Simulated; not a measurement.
## What two layers a cell, second shifted by a/√3 one way, start P-6m2 does to hypothetical P6_3/mmc SnS2

Consider SnS₂ in the 2H-MoS2 type structure (space group P6_3/mmc, No. 194; a = 3.589 Å, c = 11.889 Å; a hypothetical phase, not in the database extracts checked; layered, stacked along the Cartesian z axis).

Modification: the layers are restacked (two layers a cell, second shifted by a/√3 one way, start P-6m2; a/√3 is a third of the long diagonal of a hexagonal layer's cell, and shifts in brackets are in units of the in-plane vectors) and relaxed.

Level of theory: PBE-D3(BJ) (PAW; 420 eV plane waves; spin-orbit coupling left out), earlier PAW set. Γ-centred 15×15×4 mesh, Fermi–Dirac width 0.05 eV.

```json
[
 {"quantity": "density", "base": "4.58 g/cm³", "changed": "4.60 g/cm³", "shift": "+0.02 g/cm³"},
 {"quantity": "shortest interatomic distance", "base": "2.626 Å", "changed": "2.626 Å", "shift": "0.000 Å"},
 {"quantity": "energy relative to the base (σ→0) (to 0.01 eV only: unlike meshes or grids)", "base": "0.00 eV/atom", "changed": "0.00 eV/atom", "shift": "0.00 eV/atom"},
 {"quantity": "band gap", "base": "zero", "changed": "zero", "shift": "–"}
]
```

Cost of the whole job for the changed cell (relaxation, final SCF and bands): very roughly 5 core-minutes.

No phonon test of stability was made. All final runs are without spin polarisation. Gaps under 0.05 eV, about the width of the smearing, are given as zero. The zero or small gap of SnS2 can change with the level of theory.
